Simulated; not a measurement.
The parent structure is CsSnI₃ in the cubic perovskite structure (space group Pm-3m, No. 221; a = 6.2712 Å).

(Cell as relaxed with PBE.)

Levels (PAW, earlier PAW set): PBE (420 eV, no spin-orbit coupling); r2SCAN (500 eV, scalar-relativistic without spin-orbit coupling).

Each level relaxes its own structure. PBE's parent cell keeps a residual pressure of 0.11 GPa, r2SCAN's almost none, so PBE's parent is slightly compressed.

```tsv
base	PBE	r2SCAN
volume per atom	49.33 Å³	48.25 Å³
lattice parameter a	6.271 Å	6.225 Å
band gap	0.45 eV	0.46 eV
```

Now apply this change: cell and atoms relaxed at a pressure of 0.7 GPa.

```csv
quantity,PBE,r2SCAN
volume per atom,47.64 Å³,46.49 Å³
shift of the gap caused by the change,-0.15 eV,-0.18 eV
band gap,0.30 eV,0.28 eV
```

PBE's volume per atom lies 1.15 Å³ above r2SCAN's (2.5 %); the shifts of the gap differ by 0.03 eV, which the residual pressure in PBE's parent cell can explain, so they show no clear difference between the functionals; PBE's band gap lies 0.02 eV above r2SCAN's. Neither level is exact; r2SCAN is the comparison here, not a measurement.

Spin-orbit coupling, missing from the scalar runs, can matter with I. Load acts through the strain it causes; cell and atoms are relaxed under it. No phonon test of stability was made. Many cubic perovskites are stable only at high temperature; tilts and polar distortions were not tested. A zero or small gap of CsSnI3 under pressure 0.7 GPa can be the functional's error rather than a property of the material.
